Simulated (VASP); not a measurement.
KF: stress against strain

KF (rock salt, Fm-3m, 18.732 Å³/atom and stress up to 0.06 GPa in the relaxed cell, cube axes along x, y and z) under a strain ε along a cube axis (axis z), the other axes held. PBEsol in VASP (plane waves, PAW), 600 eV, 10×10×10 Γ-centred mesh, Gaussian smearing 0.05 eV; ions are relaxed, or left where forces stay under 0.02 eV/Å, within the symmetry of each cell. Stress is positive for a compressed cell.

Here s stands for strain and y for stress zz.

```
strain (%)  stress zz (GPa)
----------  ---------------
-1.50                  1.13
-1.00                  0.71
-0.50                  0.31
0.00                  -0.06
0.50                  -0.40
1.00                  -0.72
1.50                  -1.02
3.00                      ?
```

Fit y of the 7 rows that show it with a straight line. Means: s 0, y -0.007. About the means, the sum of products is -5.0100 and the sum of squares of s is 7.0000; the slope is their ratio. Least squares gives y = -0.007 - 0.7157·s. Residuals (row less fit): 0.063, 0.001, -0.041, -0.053, -0.035, 0.003, 0.061; standard error 0.052 (degrees of freedom: 5). The slope gives the elastic constant C11 = 72 ± 2 GPa (± standard error of the fit, which holds the terms cut off).

Problem. Estimate the missing y (s = 3.00); what did the run itself give?

Solution. y = -0.007 - 0.7157 × 3.0 = -2.154 GPa. The calculation gives -1.78 GPa, 0.374 GPa above the prediction (12.9 % of the range of y in the table). The row lies outside the fitted rows, so this is an extrapolation. From the scatter of the fitted rows alone, a prediction at this place has a standard error of 0.081 GPa, so the miss is 4.6 times that.

A polynomial of degree 2 through the 12 other runs of the series gives -1.75 there, so most of the miss is curvature that the fit leaves out. Rows are the converged runs of the series near zero and its far end, less any whose ions stayed unrelaxed beside relaxed ones; series whose fitted rows scatter by over a few per cent of the range, as at a crossing or softening among them, aren't shown in this form. Most that stay on the fit to the last digits aren't either.
